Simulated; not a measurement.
A run: FeS2 with a change (pressure 7.5 GPa); r2SCAN, scalar-relativistic without spin-orbit coupling.

Input:

Input:
```yaml
crystal:
  lattice:
    - [5.3491411344, 0, 0]
    - [0, 5.3491411344, 0]
    - [0, 0, 5.3491411344]
  atoms:
    - { symbol: Fe, position: [0, 0, 0] }
    - { symbol: Fe, position: [0.5, 0.5, 0] }
    - { symbol: Fe, position: [0, 0.5, 0.5] }
    - { symbol: Fe, position: [0.5, 0, 0.5] }
    - { symbol: S, position: [0.3845328046, 0.3845328046, 0.3845328046] }
    - { symbol: S, position: [0.8845328046, 0.1154671954, 0.6154671954] }
    - { symbol: S, position: [0.6154671954, 0.8845328046, 0.1154671954] }
    - { symbol: S, position: [0.1154671954, 0.6154671954, 0.8845328046] }
    - { symbol: S, position: [0.6154671954, 0.6154671954, 0.6154671954] }
    - { symbol: S, position: [0.1154671954, 0.8845328046, 0.3845328046] }
    - { symbol: S, position: [0.3845328046, 0.1154671954, 0.8845328046] }
    - { symbol: S, position: [0.8845328046, 0.3845328046, 0.1154671954] }
basis: { ecutwfc: 500, ecutrho_ratio: 4, xc_grid: 4, fft_grid_basis: typed }
kpoints: { mp_grid: { grid: [5, 5, 5] } }
hamiltonian:
  xc: r2scan
  dispersion: none
  pseudopotentials: { kind: paw }
scf: { occupations: { method: fermi_dirac, width: 0.05 } }
relax: { f_tol: 0.01, max_steps: 60, cell: { stress_tol: 0.02, p_target: 7.5 } }
output: { forces: true, stress: true }
checkpoint: { write: state.ck, write_every: 1000 }
```

Output (explanatory and most iteration lines left out):

```
Relaxation: its limit of steps is 60 (relax.max_steps)
Pseudopotential: Fe, paw, valence charge 16
Pseudopotential: S, paw, valence charge 6
Crystal: 12 atoms, lattice volume = 153.057 Å³
Basis set: ecut = 500 eV, 3887 PW (Γ), exchange–correlation on 160×160×160 points (64 copies of the dense FFT grid, shifted against one another)
Bands: 68, of which v1, the nominal top of the filled ones, is band 56 counted from 1 (55 counted from 0)
Symmetry: 24 space group operations
Space group: Pa-3 (ITA 205), of the structure as read, at distance tolerance 5.3e-5 Å
k-points: 11 of 125
Functional: x = r2scan, c = r2scan; τ floored in thin density (d = 2e-4 eV/Å³)
SCF iter   1: F=—  HF=-25195.544855 eV  |F-HF|=—  |Δ(HF+E_count)|=         —  Δρ=1.24e-2  dr2=1.59e-1  dr2_τ=4.05e-1  ethr=1.77e-3  ⟨swp⟩=7.6  Hψ=3093  notcnv=0
SCF iter   2: F=—  HF=-25196.100496 eV  |F-HF|=—  |Δ(HF+E_count)|=   5.56e-1  Δρ=8.79e-3  dr2=5.54e-2  dr2_τ=3.78e-3  ethr=1.42e-4  ⟨swp⟩=2.0  Hψ=1390  notcnv=0  defer=51
SCF 1 converged in 9 iterations: F = -25196.107905 eV  dr2 = 3.13e-8
relax step   1: F+E_penalty+E_count = -25196.10790505 eV  Δ(F+E_penalty+E_count) = +0.000e0 eV  max|allowed force component| = 7.779e-4 eV/Å  Δτ_max = 0.0000 Å  P = +5.013 GPa  Ω = 153.057 Å³  (9 SCF iters, dr2 threshold 1.00e-7 eV, accepted)
[... steps on the carried basis left out ...]
relax step   5: F+E_penalty+E_count = -25196.02852836 eV  Δ(F+E_penalty+E_count) = +1.020e-3 eV  max|allowed force component| = 2.985e-4 eV/Å  Δτ_max = 0.0000 Å  P = +7.497 GPa  Ω = 151.016 Å³  stress off target by 3.35e-3 GPa  SCF on the basis re-selected at this cell (its energy is not comparable with the rows above)  (6 SCF iters)
SCF converged after 6 iterations
Free energy (F): -25196.028528 eV
Internal energy: -25196.028496 eV  (E = F + TS)
E sigma→0 (E₀):  -25196.028512 eV
Entropy (-TS):   -0.000032 eV (-0.003 meV/atom)
Fermi energy:    13.885914 eV
--- Forces (eV/Å), atoms counted from 1 ---
  atom   1  Fe    -0.00000000     0.00000000     0.00000000
  atom   2  Fe     0.00000000     0.00000000    -0.00000000
  atom   3  Fe    -0.00000000     0.00000000     0.00000000
  atom   4  Fe     0.00000000    -0.00000000     0.00000000
  atom   5  S     -0.00029848    -0.00029848    -0.00029848
  atom   6  S     -0.00029848     0.00029848     0.00029848
  atom   7  S      0.00029848    -0.00029848     0.00029848
  atom   8  S      0.00029848     0.00029848    -0.00029848
  atom   9  S      0.00029848     0.00029848     0.00029848
  atom  10  S      0.00029848    -0.00029848    -0.00029848
  atom  11  S     -0.00029848     0.00029848    -0.00029848
  atom  12  S     -0.00029848    -0.00029848     0.00029848
--- Stress (GPa, compression-positive) ---
        7.496654       0.000000      -0.000000
        0.000000       7.496654      -0.000000
       -0.000000      -0.000000       7.496654
  P = ⅓ Tr σ = 7.4967 GPa (74.967 kbar)
--- Relaxed structure (4 steps of the walk, 4 accepted, 1 SCFs on fresh bases) ---
  cell:  # Å, volume = 151.0162 Å³
    - [5.325264083854458, -2.311115933264683e-33, -1.2839532962581572e-34]
    - [-2.311115933264683e-33, 5.325264083854457, 0.0]
    - [0.0, 0.0, 5.325264083854457]
  atoms:
    - { symbol: Fe, position: [1.689059584900862e-21, -6.756238339603498e-21, -3.378119169801756e-21] }
    - { symbol: Fe, position: [0.5000000000000001, 0.5, -3.3781191698017605e-21] }
    - { symbol: Fe, position: [1.6890595849008748e-21, 0.5, 0.5] }
    - { symbol: Fe, position: [0.5000000000000001, -6.756238339603498e-21, 0.5] }
    - { symbol: S, position: [0.3843346056601057, 0.38433460566010574, 0.38433460566010574] }
    - { symbol: S, position: [0.8843346056601058, 0.11566539433989441, 0.6156653943398943] }
    - { symbol: S, position: [0.6156653943398943, 0.8843346056601058, 0.11566539433989441] }
    - { symbol: S, position: [0.11566539433989438, 0.6156653943398943, 0.8843346056601058] }
    - { symbol: S, position: [0.6156653943398943, 0.6156653943398943, 0.6156653943398943] }
    - { symbol: S, position: [0.11566539433989438, 0.8843346056601058, 0.38433460566010574] }
    - { symbol: S, position: [0.3843346056601057, 0.11566539433989441, 0.8843346056601058] }
    - { symbol: S, position: [0.8843346056601058, 0.38433460566010574, 0.11566539433989441] }
```

Load acts through the strain it causes; cell and atoms are relaxed under it. No phonon test of stability was made. No other phases were tried under pressure. The final runs are not spin-polarised. The cell was made from FeS$_{2}$ (space group Pa-3, No. 205; non-magnetic) by this change: pressure 7.5 GPa.
